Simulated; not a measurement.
Candidates (primitive cells; geometry: cell and atoms relaxed with PBEsol):
A. GeO2 (P4_2/mnm), a = b = 4.428 Å, c = 2.884 Å, α = β = γ = 90.00°
B. BaSnO3 (Pm-3m), a = 4.122 Å, b = 4.122 Å, c = 4.122 Å, α = 90.00°, β = 90.00°, γ = 90.00°
C. KNbO3 (Pm-3m), a = b = c = 3.986 Å, α = β = γ = 90.00°

Q: Order them by electron conductivity mass (highest first) at the level PBEsol with spin-orbit coupling, rigid bands run with an electronic-structure code.

A: C (0.46 mₑ), A (0.24 mₑ), B (0.170 mₑ)

Masses are for dilute carriers at 300 K, harmonic means over directions unless an axis is named.

KNbO3 (Pm-3m): a high-temperature phase held by its symmetry.
